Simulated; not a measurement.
Take SrTe in the rock salt structure (space group Fm-3m, No. 225) as the base.

```yaml
crystal:
  lattice:
    - [0.00000, 3.35951, 3.35951]
    - [3.35951, 0.00000, 3.35951]
    - [3.35951, 3.35951, 0.00000]
  atoms:
    - { symbol: Sr, position: [0.00000, 0.00000, 0.00000] }
    - { symbol: Te, position: [0.50000, 0.50000, 0.50000] }
```

Level of theory: PBE, PAW, cutoff 420 eV, spin-orbit coupling left out.

Strains are applied to the cell and any free atomic positions relax.

One change was made to it. Results:

The smallest direct gap drops by 0.18 eV to 2.32 eV; the mean gap deformation potential ΔEg/Δln V is +2.7 eV; the energy rises by 34 meV/atom; the electron mass goes from 1.3 mₑ along k, 0.26 mₑ across (at X) to 1.3 mₑ along k, 0.24 mₑ across (at X).

Task: Which of these changes matches the shifts?
(A) isotropic strain −0.50 %
(B) isotropic strain +1.50 %
(C) isotropic strain +1.00 %
(D) isotropic strain +2.00 %
(E) isotropic strain −3.00 %

Result: E, isotropic strain −3.00 %. For comparison, the energy relative to the base in the other runs: isotropic strain +1.50 % gives +7.5 meV/atom; isotropic strain −0.50 % gives +0.8 meV/atom; isotropic strain +1.00 % gives +3.4 meV/atom; isotropic strain +2.00 % gives +13 meV/atom.

With Te present, leaving out spin-orbit coupling can change the band edges. Masses are band curvatures over ±0.01 Å⁻¹ around the edge. Along k means along the line from Γ to the band edge. Stability against distortions was not tested.
